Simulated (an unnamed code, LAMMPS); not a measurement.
## Si well of 9 atomic layers along [001] in random Si0.5Ge0.5, Ge share that oscillates in the well

Cell 16.85 × 16.85 × 50.04 Å, Si395Ge253, 648 atoms. Prepared with LAMMPS with Tersoff's 1989 multicomponent potential (SiCGe.tersoff): minimisation of the atoms in a fixed cell, which this potential puts under a mean tension of 3.5 GPa. 

The atoms were relaxed on in the same fixed cell with PBE, support functions at accuracy medium on the grid of 370 eV in the unnamed code. Basis: localised support functions (accuracy medium) on a full density matrix. k-points: zone centre alone; occupations: Fermi-Dirac, 0.010 eV; spin polarisation not allowed. Spin-orbit coupling is left out.

### Question
What does DFT change in the classical atom positions, at the same cell?

### Answer
The energy falls by 0.5 meV an atom over 3 steps; atoms move by 0.014 Å root mean square, 0.03 Å at most.
```json
[
 {"quantity": "4-fold atoms (%)", "classical minimum": "100.0", "after DFT steps": "100.0"},
 {"quantity": "spread of bond angles (°)", "classical minimum": "1.1", "after DFT steps": "1.3"}
]
```
